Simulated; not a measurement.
Native point defects in metastable rock-salt NbN, Nb-rich limit (Δμ(N) = -1.91 eV, Δμ(Nb) = 0.00 eV), neutral cells.

Computed with PBE, PAW (plane waves to 420 eV). Cell and caveats: 64-site cell; 4×4×4 shifted k-points; energies good to tenths of an eV; the relaxation kept the symmetry of the starting site.

| defect | charge | E_f (eV) |
|---|---|---|
| Nb vacancy | 0 | 0.16 |
| Nb interstitial | 0 | 8.56 |
| N on the Nb site | 0 | 10.65 |
| N interstitial | 0 | 3.47 |
| Nb on the N site | 0 | 8.95 |
| N vacancy | 0 | -0.94 |

In order: N vacancy: -0.94 eV; Nb vacancy: 0.16 eV; N interstitial: 3.47 eV; Nb interstitial: 8.56 eV; Nb on the N site: 8.95 eV; N on the Nb site: 10.65 eV. Not listed: defects that were not run. The cheapest of those listed is N vacancy. Its negative energy means that the perfect rock-salt crystal is unstable to losing nitrogen at this limit, which is set by bcc Nb and leaves out competing nitrides such as Nb₂N. So it's no equilibrium formation energy of a stable host.
